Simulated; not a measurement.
**W2C (space group Pbcn, No. 60; a cell from a computed database, its experimental status unchecked)**

```cif
data_C4W8
_chemical_formula_sum 'W8 C4'
_space_group_name_H-M_alt 'Pbcn'
_space_group_IT_number 60
_space_group_name_Hall '-P 2n 2ab'
_cell_length_a 4.71013
_cell_length_b 6.04508
_cell_length_c 5.18352
_cell_angle_alpha 90.000
_cell_angle_beta 90.000
_cell_angle_gamma 90.000
loop_
_atom_site_label
_atom_site_type_symbol
_atom_site_symmetry_multiplicity
_atom_site_Wyckoff_symbol
_atom_site_fract_x
_atom_site_fract_y
_atom_site_fract_z
_atom_site_occupancy
W1 W 8 d 0.24427 0.12330 0.08090 1
C1 C 4 c 0.00000 0.37833 0.25000 1
```

Method: PBEsol, PAW, 420 eV (without spin-orbit coupling). Γ-centred 8×6×7 mesh, Fermi–Dirac width 0.05 eV.

The volume per atom is 12.30 Å³ and the density is 17.09 g/cm³. The band gap is zero and the total energy is -6920.033 eV/atom (σ→0; compares only within this code and set-up).

Stability against distortions was not tested. The final runs are not spin-polarised.
